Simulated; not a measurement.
Results of LDA (PAW) for NbON (P1, No. 1, 24 atoms in the cell; start mp-781710; a measured phase of this formula has another space group).

Numerical settings: plane-wave cutoff 520 eV, 8×8×4 k mesh (along the axes of the cell as run), Fermi–Dirac smearing 0.01 eV, no spin polarisation, scalar-relativistic PAW data made under PBE.

Cell (relaxed at this level):

```cif
data_N8Nb8O8
_chemical_formula_sum 'Nb8 N8 O8'
_space_group_name_H-M_alt 'P 1'
_space_group_IT_number 1
_cell_length_a 4.92223
_cell_length_b 5.14469
_cell_length_c 9.99443
_cell_angle_alpha 89.858
_cell_angle_beta 89.984
_cell_angle_gamma 79.827
loop_
_space_group_symop_operation_xyz
  'x, y, z'
loop_
_atom_site_label
_atom_site_type_symbol
_atom_site_fract_x
_atom_site_fract_y
_atom_site_fract_z
_atom_site_occupancy
Nb1 Nb 0.20544 0.96674 0.49153 1
Nb2 Nb 0.79830 0.03545 0.24249 1
Nb3 Nb 0.78868 0.02889 0.73709 1
Nb4 Nb 0.21229 0.95741 0.99058 1
Nb5 Nb 0.78595 0.53991 0.04173 1
Nb6 Nb 0.79739 0.52950 0.53961 1
Nb7 Nb 0.20721 0.46787 0.29013 1
Nb8 Nb 0.21541 0.47453 0.79413 1
N1 N 0.94195 0.27141 0.39226 1
N2 N 0.05824 0.23200 0.13386 1
N3 N 0.05541 0.22454 0.63831 1
N4 N 0.44231 0.59535 0.92782 1
N5 N 0.94086 0.77146 0.38905 1
N6 N 0.93359 0.77692 0.88788 1
N7 N 0.06047 0.73160 0.14499 1
N8 N 0.05943 0.72738 0.64291 1
O1 O 0.44009 0.09775 0.35430 1
O2 O 0.56081 0.90185 0.10750 1
O3 O 0.43318 0.09766 0.85241 1
O4 O 0.56041 0.89844 0.60399 1
O5 O 0.93975 0.27168 0.89154 1
O6 O 0.56207 0.40387 0.18067 1
O7 O 0.56164 0.40048 0.67696 1
O8 O 0.43910 0.59732 0.42834 1
```

### Question
Give the computed band gap.

### Answer

- band gap: 1.47 eV (on the SCF k mesh)

Spin–orbit coupling is not included.

The computed numbers hold no vibrational or temperature effects.

A start named mp-… is a Materials Project structure, which need not be a measured phase.
